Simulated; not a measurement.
Structures of equal composition on the (100) surface of alpha tin (Sn plane on top): 1x1 symmetric dihydride; 1x1 canted dihydride. The slabs share one bottom face, and each structure is named by its start. These are constructed structures in small cells; real faces may alloy, dewet or reconstruct in larger ones, and not all known structures of the face are among them. Slabs of about 12 Å, Fermi-Dirac smearing of 0.025 eV. Bottom of the slabs: dihydride, held. Relaxed from the named starts with such symmetry as they have, on meshes of like density; energies extrapolated to zero smearing; no spin polarisation, no spin-orbit coupling, no U.

The numbers are results of PBE (plane waves to 420 eV, PAW), not measurements.

Question: Rank these by energy per 1x1 cell (lowest first), as PBE gives it.

Answer: 1x1 canted dihydride (0.000 eV, gap 0.22 eV on the mesh), 1x1 symmetric dihydride (0.013 eV, gap of only 0.01 eV on the mesh, less than the smearing width)
